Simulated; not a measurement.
**SrCuO2, pressure series**

Start from SrCuO₂ (space group Cmcm, No. 63; a = 3.5751 Å, b = 16.0343 Å, c = 3.9113 Å).

Cell and atoms are relaxed at each pressure.

Method: PBEsol, PAW, 420 eV (no spin-orbit coupling).

Notes on the quantities. enthalpy: H = E + PV relative to the base's energy.

| change | enthalpy | shortest interatomic distance |
|---|---|---|
| base | – | 1.881 Å |
| pressure 0.3 GPa | +0.03 eV/atom | 1.880 Å |
| pressure 0.7 GPa | +0.06 eV/atom | 1.880 Å |
| pressure 1.5 GPa | +0.13 eV/atom | 1.878 Å |

A case with no gap was solved on a k-mesh chosen for an insulator, which is coarse for it. Load acts through the strain it causes; cell and atoms are relaxed under it. Whether these cells are dynamically stable was not tested. No Hubbard U is applied and the magnetic state is the run's own (SrCuO2 not spin-polarised); small cells can't hold the antiferromagnetic order that many such compounds have, so gaps and moments can be off. The final runs are not spin-polarised.
